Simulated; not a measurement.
Structure of amorphous Si₂₄O₅₁Lu₂ (periodic cell):

```xyz
77
Lattice="10.4893 0.0000 0.0000 0.0000 10.4893 0.0000 0.0000 0.0000 10.4893" Properties=species:S:1:pos:R:3 pbc="T T T"
Si     4.8865     8.4017     8.2472
Si     0.1798     6.5112     0.4985
Si    10.3229     2.1930     5.0815
Si     5.7813     5.5712     8.5572
Si     2.1998     5.3812     2.6036
Si     6.6396     1.7948     0.2514
Si     5.2144     5.3495     2.8389
Si     0.8662     1.2459    10.3464
Si    10.1460     9.0043     9.2818
Si     7.7944     4.8749     6.5131
Si     3.1074     0.4126     8.6816
Si     4.2474     3.0104     9.3009
Si     0.2584     4.8304     6.7808
Si     5.9293     2.3005     3.0953
Si     6.2617     9.4885     5.8028
Si     7.6382     6.9002     1.7204
Si     0.1432     2.9880     2.1782
Si     7.4531     1.7915     5.8121
Si     8.3410     7.3630     4.7677
Si     2.0230     0.0378     5.8949
Si     4.2436    10.4085     3.7888
Si     7.1200     9.1689    10.2124
Si     0.3665     7.9721     6.3030
Si     1.3747     3.9808     9.3370
O      2.0048     0.3256     7.4868
O      1.7007     8.8522     5.7719
O      9.2003     4.8030     7.4912
O      0.4224     5.2133     9.9419
O      9.5377     3.7856     1.3483
O      3.4204     9.1963     3.1418
O      6.7656     0.4242     6.4881
O      8.6066     8.9069     9.6699
O      1.4890     3.8966     2.5306
O      5.1591     6.4328     4.0282
O      1.2695     6.3839     1.6548
O      5.1282     2.4281     0.0316
O      9.0424     6.4338     0.8828
O      2.8521     3.6874     9.9124
O      1.4437     4.3106     7.7622
O      4.9979     8.7241     6.6167
O      6.9055     8.1442     0.9680
O      9.9573     2.3965     3.5387
O      5.4184     3.8104     3.3639
O      8.1528     7.4488     3.1685
O      0.4673     7.8756    10.1465
O      0.6958     6.3852     6.5228
O     10.3679     8.6739     7.6895
O      0.2209     3.7090     5.6086
O      6.5639     5.6897     1.9163
O      8.2918     5.7665     5.2213
O      6.2974     8.8015     8.8708
O      7.3889     8.3348     5.6638
O      3.7455     9.4048     8.8332
O      5.6589     9.7237     4.3218
O      7.2596     3.3325     6.3878
O      3.7602     5.3384     2.0144
O      4.0311     1.7094     8.3035
O      4.9152     4.1915     8.4297
O      0.6512     1.5970     1.4113
O      9.8108     8.0171     5.0784
O      6.5926     5.7470     7.1331
O      0.9709     1.0388     5.2083
O      9.0611     1.5555     5.8917
O      3.4638     0.3119     5.2177
O      7.6984     2.4509     9.7397
O      2.4162     0.7979    10.1020
O      6.6713     0.1593     0.1687
O      6.9015     5.4904     9.6939
O      2.2352     6.0989     4.0447
O      4.6338     1.2790     2.9867
O      6.8727     1.8269     4.3225
O      0.4581     2.6276     9.5012
O      6.9095     2.1761     1.8135
O      0.0205     0.0299     9.7040
O      4.6533     6.8145     8.5351
Lu     8.6254     4.2640    10.0199
Lu     3.5453     7.6142     4.5375
```

Method: PBE, scalar-relativistic without spin-orbit coupling (plane waves to 420 eV, PAW).

It comes from a melt-quench run on a machine-learned potential (CHGNet), relaxed afterwards by DFT. O atoms were pushed apart under 1.9 Å during the dynamics, to hinder bonds among them. The hot cell started wider than the set density and was brought back towards it in steps. It is the lowest in DFT energy of 2 quenches. It is a model cell: composition and starting density were chosen by hand, and all elements were melted together. No dispersion term was used. Its density started from a set value of 2.64 and ended at 2.65 g/cm³. The simulated quench (nominally 400 K/ps over its main leg) is rapid and tends to freeze in more defects than a deposited or slowly cooled glass has. A cell of this size samples the disorder only roughly. The volume was free in the relaxation, at fixed shape. Stress components on the final sampling reach 3.1 GPa.

Bonds are counted up to Si-Si 2.60 Å, Si-O 1.90 Å, Si-Lu 3.28 Å, O-O 1.58 Å, O-Lu 2.78 Å, Lu-Lu 4.11 Å. Two cations that share two anions don't count as bonded, nor two that share one unless they lie closer than Si-Si 2.38 Å, Si-Lu 3.19 Å, Lu-Lu 4.00 Å.

### Question
Give the coordination numbers, mean bond lengths and angles.

### Answer

```
Quantity                                                                                             Value
---------------------------------  -----------------------------------------------------------------------
Mean coordination of Si by anions           4.00 (24 with 4); 1 close contacts or bonds to cations besides
Mean coordination of O                                                          2.10 (46 with 2, 5 with 3)
Mean coordination of Lu by anions  5.50 (1 with 5, 1 with 6); 1 close contacts or bonds to cations besides
Mean Si-O bond                                                        1.637 Å (spread 0.028 Å, 96 counted)
Mean O-Lu bond                                                        2.323 Å (spread 0.267 Å, 11 counted)
Bond angle at Si                                                                  mean 108.9°, spread 9.5°
Bond angle at O                                                                  mean 134.8°, spread 16.2°
Bond angle at Lu                                                                 mean 100.6°, spread 29.8°
```

### Question
Which atoms depart from the most common coordination of their element?

### Answer
Si21 has 5 (O30 1.60 Å, O70 1.63 Å, O54 1.66 Å, O64 1.67 Å, Lu77 2.98 Å); O26 has 3 (Si23 1.68 Å, Si20 1.71 Å, Lu77 2.54 Å); O27 has 3 (Si13 1.70 Å, Si10 1.71 Å, Lu76 2.65 Å); O28 has 3 (Si24 1.67 Å, Si2 1.68 Å, Lu76 2.48 Å); O37 has 3 (Si2 1.67 Å, Si16 1.70 Å, Lu76 2.59 Å); O40 has 3 (Si1 1.67 Å, Si15 1.69 Å, Lu77 2.77 Å).

### Question
List the pairs of like atoms that count as bonded by the rules above.

### Answer
There are none by these rules.

### Question
What Bader charges do the atoms carry, from a run on the zone centre alone?

### Answer
Means (range): Si +3.28 e (+3.26 to +3.31), O -1.63 e (-1.66 to -1.50), Lu +2.18 e (+2.17 to +2.20).
```csv
atom,charge (e)
Si1,+3.28
Si2,+3.28
Si3,+3.29
Si4,+3.26
Si5,+3.26
Si6,+3.28
Si7,+3.26
Si8,+3.28
Si9,+3.31
Si10,+3.26
Si11,+3.28
Si12,+3.28
Si13,+3.27
Si14,+3.29
Si15,+3.27
Si16,+3.28
Si17,+3.27
Si18,+3.29
Si19,+3.29
Si20,+3.28
Si21,+3.26
Si22,+3.31
Si23,+3.28
Si24,+3.27
O25,-1.65
O26,-1.64
O27,-1.64
O28,-1.65
O29,-1.53
O30,-1.50
O31,-1.63
O32,-1.66
O33,-1.65
O34,-1.52
O35,-1.64
O36,-1.65
O37,-1.64
O38,-1.64
O39,-1.64
O40,-1.65
O41,-1.64
O42,-1.64
O43,-1.65
O44,-1.64
O45,-1.64
O46,-1.64
O47,-1.65
O48,-1.64
O49,-1.64
O50,-1.64
O51,-1.66
O52,-1.64
O53,-1.64
O54,-1.65
O55,-1.64
O56,-1.64
O57,-1.64
O58,-1.64
O59,-1.64
O60,-1.64
O61,-1.64
O62,-1.65
O63,-1.64
O64,-1.65
O65,-1.52
O66,-1.64
O67,-1.65
O68,-1.53
O69,-1.50
O70,-1.64
O71,-1.65
O72,-1.65
O73,-1.64
O74,-1.65
O75,-1.64
Lu76,+2.20
Lu77,+2.17
```
